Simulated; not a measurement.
A periodic model of amorphous Si$_{24}$O$_{48}$Ru:

```
RuO48Si24
1.0
   10.49893     0.02213    -0.10930
    0.02213     9.95251    -0.25934
   -0.10930    -0.25934    10.52785
Si O Ru
24 48 1
Direct
  0.90416   0.11740   0.86434
  0.48787   0.58983   0.22496
  0.27384   0.40113   0.75804
  0.84540   0.44524   0.05572
  0.43781   0.05229   0.08693
  0.76717   0.42177   0.59330
  0.19193   0.88419   0.74412
  0.48484   0.47814   0.95856
  0.19283   0.29715   0.36911
  0.74025   0.92373   0.50919
  0.60571   0.64931   0.48326
  0.26413   0.14323   0.59157
  0.97069   0.66721   0.18813
  0.91571   0.82800   0.72871
  0.67627   0.21140   0.52455
  0.15473   0.03535   0.01048
  0.43347   0.14744   0.36924
  0.65943   0.24719   0.99348
  0.21337   0.60601   0.34672
  0.33254   0.66145   0.60631
  0.97295   0.36991   0.78981
  0.55169   0.77026   0.02063
  0.81727   0.70980   0.95842
  0.88733   0.93013   0.26771
  0.11204   0.22575   0.25345
  0.34590   0.27937   0.34147
  0.48186   0.65248   0.57206
  0.29629   0.10420   0.03770
  0.63673   0.80841   0.46533
  0.80133   0.98762   0.38479
  0.54240   0.72661   0.16728
  0.37419   0.08002   0.49560
  0.16218   0.22476   0.50277
  0.46367   0.90578   0.01344
  0.32003   0.25342   0.69961
  0.95142   0.72597   0.04430
  0.94136   0.21226   0.74910
  0.92557   0.50972   0.17888
  0.12155   0.40351   0.78038
  0.93846   0.39558   0.94024
  0.80382   0.29976   0.48385
  0.64267   0.33045   0.63726
  0.84522   0.84716   0.59378
  0.58815   0.36253   0.91010
  0.48725   0.46929   0.11400
  0.89926   0.96212   0.81915
  0.88047   0.76592   0.27780
  0.72388   0.56948   0.54870
  0.18090   0.91974   0.89742
  0.85178   0.99347   0.12984
  0.03414   0.13497   0.95928
  0.57778   0.56450   0.34879
  0.50560   0.63873   0.92837
  0.24091   0.68987   0.48202
  0.57723   0.19797   0.40397
  0.34785   0.43529   0.89309
  0.43558   0.04439   0.24272
  0.68833   0.06169   0.58412
  0.11123   0.67850   0.25319
  0.85434   0.71012   0.80940
  0.55082   0.15539   0.05308
  0.75928   0.56509   0.99610
  0.76132   0.15696   0.91059
  0.31226   0.78514   0.71251
  0.29915   0.51607   0.65856
  0.16262   0.45759   0.37878
  0.06469   0.79916   0.69988
  0.69732   0.81187   0.98565
  0.34220   0.60626   0.26699
  0.88356   0.45488   0.69441
  0.20053   0.02117   0.66543
  0.75191   0.32772   0.10106
  0.01219   0.08589   0.17744
```

Methods: PBE, scalar-relativistic without spin-orbit coupling; r2SCAN, scalar-relativistic without spin-orbit coupling; HSE06, scalar-relativistic without spin-orbit coupling. Neutral PBE cell, which sets geometry, pressure and energy: sampling: a 2×2×2 Γ-centred mesh; Fermi-Dirac width 0.01 eV; collinear spin, started from moments on atoms; no Hubbard U, moments started parallel, and no other order was tried. In the spin-polarised cell the level spacing at the Fermi energy can part levels of unlike spin. Exact exchange is cut at the faces of this 10 Å cell, which leaves hybrid gaps a finite-size error.

A CHGNet melt-quench gave the starting glass, which DFT then relaxed. O atoms were pushed apart during the dynamics, to hinder bonds among them. The hot cell started wider than the set density and was brought back towards it in steps. It is the lowest in DFT energy of 2 quenches. It is a model cell: composition and starting density were chosen by hand, and all elements were melted together. No dispersion term was used. The quench was far faster than any real one, so the model tends to hold more defects than a real film. One small periodic cell is one sample of the glass; other quenches scatter about these values. The volume was held where the preparation left it and the shape relaxed.

Give the pressure, the energy against reference phases and the spacing of the highest filled and lowest empty levels.


| Item | Value |
|---|---|
| Pressure on a 2×2×2 Γ-centred mesh | 0.59 GPa |
| Largest force and stress component on that mesh (the relaxation ran on the zone centre alone) | 0.04 eV/Å and 0.6 GPa |
| Energy relative to alpha cristobalite + hcp Ru (lowest mix at this level among the phases computed, not always the ambient ones) | 0.171 eV/atom |
| Level spacing at the Fermi energy on a 2×2×2 Γ-centred mesh (PBE) | 1.15 eV |
| Level spacing at the Fermi energy at the zone centre (PBE) | 1.15 eV |
| Level spacing at the Fermi energy at the zone centre (r2SCAN) | 1.89 eV |
| Level spacing at the Fermi energy at the zone centre (HSE06) | 3.29 eV |
| Distance between the nearest levels spread over more than a fifth of the atoms or a third of the atoms of their main element (six at least) (PBE, zone centre) | 5.34 eV |
| Net moment | 2.00 μB |

At PBE and the zone centre, how localised are the states just below and above the Fermi level (participation number: the atoms over which a state spreads)?

The highest filled state is spread over 2.7 atoms' worth, largest on Ru73, with weights by element (charge in smoothed Voronoi cells) Ru 0.55, O 0.40, Si 0.05. The lowest empty state is spread over 2.3 atoms' worth, largest on Ru73, with weights by element (charge in smoothed Voronoi cells) Ru 0.65, O 0.28, Si 0.07.

At PBE the levels at both edges of the gap are localised (band-tail or defect states), and the nearest spread-out levels lie 5.3 eV apart at the zone centre.

Neighbours within Si-Si 2.60 Å, Si-O 1.90 Å, Si-Ru 2.83 Å, O-O 1.58 Å, O-Ru 2.33 Å, Ru-Ru 3.21 Å count as bonded. Two cations that share two anions don't count as bonded, nor two that share one unless they lie closer than Si-Si 2.38 Å, Si-Ru 2.75 Å, Ru-Ru 3.12 Å.

Added carriers, by PBE, scalar-relativistic without spin-orbit coupling on the zone centre alone. Charged cells keep the cell fixed and stand in a uniform background, with no image correction, at a width of 0.01 eV; where the count is odd the moment is locked at 1 μB, unless the neutral cell bore moments. Each starts from the undistorted neutral geometry alone. PBE's self-interaction favours spread-out carriers, so it can miss traps that a hybrid finds.

What happens at PBE when the cell takes an extra electron and the atoms relax?

Relaxation lowers the charged cell by 0.66 eV. The largest moves are O25 0.26 Å, O51 0.23 Å, O33 0.15 Å, O43 0.14 Å. The neutral cell had unpaired spins already, so no single level is told as the carrier's. No bond crosses its cut-off with a change of over 0.15 Å (metal-metal contacts aside). Made neutral again at that geometry, the cell lies +0.62 eV from the neutral start.

What happens at PBE when the cell takes a hole and the atoms relax?

Relaxation lowers the charged cell by 0.87 eV. The largest moves are O25 0.43 Å, O51 0.31 Å, O50 0.21 Å, O33 0.21 Å. The neutral cell had unpaired spins already, so no single level is told as the carrier's. Bonds formed: O51-Ru73. Made neutral again at that geometry, the cell lies +0.93 eV from the neutral start.
